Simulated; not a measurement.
**Hypothetical P4/nmm Co2Si under a change: ↑↑↑↓↓↓↑↓ start, q = (0, 1/2, 0), 12 atoms**

Base system: Co2Si (space group P4/nmm, No. 129; a = 3.455 Å, c = 5.751 Å; ferromagnetic; a hypothetical phase, not in the database extracts checked).

Now apply this change: the moments start antiparallel in the pattern ↑↑↑↓↓↓↑↓ in a 12-atom cell (cell doubled with q = (0, 1/2, 0) in the reciprocal basis of the base), and the cell is relaxed again.

Level of theory: PBE, PAW, cutoff 420 eV, no SOC. Settings: 13×13×8 k-points, 0.05 eV Fermi–Dirac smearing.

Volume per atom: 11.44 Å³ (base 11.44 Å³)
Lattice parameter a: 345.5 pm (base 345.5 pm)
c/a ratio: 1.665 (base 1.665)
Space group (of the atoms, moments ignored): P4/nmm (No. 129) (base P4/nmm (No. 129))
Energy relative to the base (σ→0): 0.00 eV/atom
Band gap: zero (base zero)
Magnetic state: ferromagnetic (base ferromagnetic)
Largest site moment: 0.93 μB (base 0.93 μB)

Final structure:

```
CELL_PARAMETERS angstrom
      3.45461     0.00000     0.00000
      0.00000     3.45461     0.00000
      0.00000     0.00000     5.75028
ATOMIC_POSITIONS crystal
  Co 0.00000 0.00000 0.00000
  Co 0.50000 0.50000 0.00000
  Co 0.50000 0.00000 0.34397
  Co 0.00000 0.50000 0.65603
  Si 0.50000 0.00000 0.73517
  Si 0.00000 0.50000 0.26483
```

The magnetic state is the one reached from the starting moments; the real material's order can differ, and small cells can't hold many antiferromagnetic ones. No phonon test of stability was made. The antiparallel order was not kept: the run ended in the base's ferromagnetic state, in the 6-atom cell, so the values above are those of the base state again and say nothing about the energy of the antiparallel order.
